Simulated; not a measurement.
# A computed series for hypothetical P4_2/mnm GaN: pressure series

The parent structure is GaN (space group P4_2/mnm, No. 136; a = 5.470 Å, c = 3.183 Å; a hypothetical phase, not in the database extracts checked).

Cell and atoms are relaxed at each pressure.

The values are results of PBEsol/PAW, no spin-orbit coupling, not measurements.

Computed cases, in order: pressure −2 GPa; pressure −1 GPa; 0 GPa (base); pressure 0.3 GPa; pressure 0.7 GPa; pressure 1.5 GPa; pressure 3 GPa; pressure 5 GPa; pressure 7.5 GPa; pressure 10 GPa.

Between which two neighbouring cases does the gap turn between direct and indirect?

Between pressure 1.5 GPa (1.92 eV, indirect, M–Γ (86 % along) → Γ) and pressure 3 GPa (1.97 eV, direct at Γ). The whole series: pressure −2 GPa: 1.81 eV, indirect, M–Γ (86 % along) → Γ; pressure −1 GPa: 1.84 eV, indirect, M–Γ (86 % along) → Γ; 0 GPa (base): 1.87 eV, indirect, M–Γ (86 % along) → Γ; pressure 0.3 GPa: 1.88 eV, indirect, M–Γ (86 % along) → Γ; pressure 0.7 GPa: 1.90 eV, indirect, M–Γ (86 % along) → Γ; pressure 1.5 GPa: 1.92 eV, indirect, M–Γ (86 % along) → Γ; pressure 3 GPa: 1.97 eV, direct at Γ; pressure 5 GPa: 2.03 eV, direct at Γ; pressure 7.5 GPa: 2.10 eV, direct at Γ; pressure 10 GPa: 2.17 eV, direct at Γ.

Load acts through the strain it causes; cell and atoms are relaxed under it. Stability against distortions was not tested. Competing high-pressure phases were not computed.
